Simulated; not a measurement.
Levels about the gap of amorphous Si30N40Mo (71 atoms in a cell of 835 Å³, 2.98 g/cm³; zone centre alone, so wide bands show as single levels with stretches between that a denser mesh fills), at the geometry that PBE relaxed, where it gives 0.0 GPa on a denser mesh. The participation number counts the atoms over which a state spreads; weights are charges in smoothed Voronoi cells. The levels come from a single point, so bond lengths are those of that geometry. Method of the levels: PBE, scalar-relativistic without spin-orbit coupling. Sampling: the zone centre alone; Fermi-Dirac width 0.02 eV; no spin polarisation. The usual formal charges leave 6 electrons over, so the level spacing at the Fermi energy parts defect or band states and needn't be the band gap. At PBE the levels at both edges of the gap are localised (band-tail or defect states), and the nearest spread-out levels lie 3.0 eV apart at the zone centre.

It comes from a melt-quench run on a machine-learned potential (CHGNet), relaxed afterwards by DFT. N atoms were pushed apart under 1.9 Å during the dynamics, to hinder bonds among them. The hot cell started wider than the set density and was brought back towards it in steps. It is the lowest in DFT energy of 2 quenches. It is a model cell: composition and starting density were chosen by hand, and all elements were melted together. No dispersion term was used. Its density started from a set value of 3.09 and ended at 2.98 g/cm³. The simulated quench (nominally 380 K/ps over its main leg) is rapid and tends to freeze in more defects than a deposited or slowly cooled glass has. One small periodic cell is one sample of the glass; other quenches scatter about these values. Volume and shape were free in the relaxation. On a 2×2×2 Γ-centred mesh force components of up to 0.13 eV/Å stay, since the relaxation ran on the zone centre alone.

```json
[
 {"E - E(highest filled), eV": "-0.96", "filling": "filled", "participation number": "12.8", "largest on": "N, 3 neighbours", "weight N": "0.86", "weight Mo": "0.01", "weight Si": "0.13"},
 {"E - E(highest filled), eV": "-0.90", "filling": "filled", "participation number": "17.4", "largest on": "N, 3 neighbours", "weight N": "0.84", "weight Mo": "0.00", "weight Si": "0.16"},
 {"E - E(highest filled), eV": "-0.82", "filling": "filled", "participation number": "12.3", "largest on": "N, 3 neighbours", "weight N": "0.86", "weight Mo": "0.01", "weight Si": "0.12"},
 {"E - E(highest filled), eV": "-0.74", "filling": "filled", "participation number": "25.0", "largest on": "N, 3 neighbours", "weight N": "0.78", "weight Mo": "0.03", "weight Si": "0.19"},
 {"E - E(highest filled), eV": "-0.65", "filling": "filled", "participation number": "24.6", "largest on": "N, 3 neighbours", "weight N": "0.75", "weight Mo": "0.01", "weight Si": "0.24"},
 {"E - E(highest filled), eV": "-0.60", "filling": "filled", "participation number": "13.8", "largest on": "N, 3 neighbours", "weight N": "0.90", "weight Mo": "0.01", "weight Si": "0.09"},
 {"E - E(highest filled), eV": "0.00", "filling": "filled", "participation number": "5.1", "largest on": "Mo, 5 neighbours", "weight N": "0.41", "weight Mo": "0.42", "weight Si": "0.17"},
 {"E - E(highest filled), eV": "0.96", "filling": "empty", "participation number": "3.1", "largest on": "Mo, 5 neighbours", "weight N": "0.32", "weight Mo": "0.55", "weight Si": "0.13"},
 {"E - E(highest filled), eV": "1.10", "filling": "empty", "participation number": "3.3", "largest on": "Mo, 5 neighbours", "weight N": "0.37", "weight Mo": "0.53", "weight Si": "0.10"},
 {"E - E(highest filled), eV": "1.91", "filling": "empty", "participation number": "5.1", "largest on": "Mo, 5 neighbours", "weight N": "0.38", "weight Mo": "0.42", "weight Si": "0.20"},
 {"E - E(highest filled), eV": "2.36", "filling": "empty", "participation number": "18.6", "largest on": "Si, 4 neighbours", "weight N": "0.47", "weight Mo": "0.03", "weight Si": "0.50"},
 {"E - E(highest filled), eV": "2.55", "filling": "empty", "participation number": "14.7", "largest on": "Mo, 5 neighbours", "weight N": "0.42", "weight Mo": "0.23", "weight Si": "0.35"},
 {"E - E(highest filled), eV": "2.84", "filling": "empty", "participation number": "14.8", "largest on": "Mo, 5 neighbours", "weight N": "0.45", "weight Mo": "0.19", "weight Si": "0.36"},
 {"E - E(highest filled), eV": "3.16", "filling": "empty", "participation number": "31.1", "largest on": "Si, 4 neighbours", "weight N": "0.41", "weight Mo": "0.07", "weight Si": "0.52"}
]
```

Most localised among these is the empty level at +0.96 eV, on a Mo atom, which has 5 neighbours (N 1.89 Å, N 1.95 Å, N 2.01 Å, N 2.27 Å, Si 2.55 Å).
